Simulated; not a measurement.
zinc blende BP: quasi-harmonic values at 300 K, zero-point motion included, from the program (plane waves, PAW) with several functionals, beside measured values. Phonon and k meshes: LDA 6×6×6 / 12×12×12; PBEsol 6×6×6 / 12×12×12; PBE 6×6×6 / 12×12×12. Dynamical quadrupoles are not included in the interpolation of the phonons between the solved wave vectors. Misses against the measured value stand in brackets.

| quantity | LDA | PBEsol | PBE | measured |
|---|---|---|---|---|
| Grüneisen parameter | 0.71 (-5 %) | 0.71 (-5 %) | 0.74 (-1 %) | 0.75 |
| lattice constant a (Å) | 4.505 (-0.7 %) | 4.534 (-0.1 %) | 4.563 (+0.6 %) | 4.538 |

Static volumes: LDA 11.32, PBEsol 11.55, PBE 11.76 Å³/atom. The Grüneisen parameter is the same under LDA and PBEsol to two digits and higher under PBE; PBE lies closest to the measured value, and PBE is low by 1 %. The lattice constant a rises with the volume in this order; PBEsol lies closest to the measured value, and PBE is high by 0.6 %.

These misses include whatever the vibrational approximation and the meshes add; that part was not separated from the functional's. The source of the Grüneisen parameter states no temperature.

Measured values: Cormac Toher, Corey Oses, Jose J. Plata et al., Physical Review Materials (2017), arXiv:1611.05714; M J Lucero, T M Henderson, G E Scuseria, Journal of Physics Condensed Matter (2012), arXiv:1111.4515.

The PAW data sets were generated under PBE and serve the other functionals too.

The program is a code for electronic structure.
